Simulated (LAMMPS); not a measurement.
MD of Al (fcc) at zero pressure, 4000 atoms, as a liquid; each row is its own run.

Computed with classical MD, pair style eam, file Al_jnp.eam (LAMMPS).

```csv
T (K),volume (Å³/atom)
750,17.204
840,17.390
930,17.574
1030,17.795
1170,18.103
1210,18.190
1490,18.853
```

**Question.** Fit a straight line, y = a + b x, to these rows (x is the first column, y the second) and predict the run at x = 1310.

**Answer.** Least squares gives a = 15.515 and b = 0.002224. At x = 1310 the fit predicts 18.429 Å³/atom. The run itself gave 18.424 ± 0.002 Å³/atom, so the fit is 0.027 % high.

Caution (rows 750; 840; 930; 1030): this liquid lies under the melting point of about 1050 K that EAM-type Al_jnp.eam gives, so it is undercooled.
